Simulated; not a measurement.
System: AlBiO3 (Pm-3m, No. 221; start mp-23080). Method: G0W0@PBEsol (unnamed code hard PAW, contour deformation).

The same calculation (at the PBEsol cell, 10.581 Å³/atom) with different numerical settings; throughout: k mesh 2×2×2:

```
run  response cutoff (eV)  empty bands  quasiparticle gap on the mesh (eV)  quasiparticle gap at Γ (eV)
---  --------------------  -----------  ----------------------------------  ---------------------------
1                     100          221                               1.690                        8.714
2                     150          405                               1.830                        8.750
3                     200          624                               1.923                        8.787
4                     250          872                               1.985                        8.818
5                     300         1147                               2.028                        8.840
6                     400         1766                               2.080                        8.868
7                     500         2467                                 ___                          ___
```

Fill in the missing entries.


- 7, quasiparticle gap on the mesh (eV): 2.108
- 7, quasiparticle gap at Γ (eV): 8.885

In the column quasiparticle gap on the mesh (eV) the first row differs from the last by -0.418 and the next to last by -0.028.

The last row is no converged limit: other settings stay fixed.

Spin–orbit coupling is not included.

Note: filled d or f shells below the valence bands can shift G0W0 gaps through exchange with them, which wasn't tested here.

A start named mp-… is a Materials Project structure, which can be a computed phase never made.
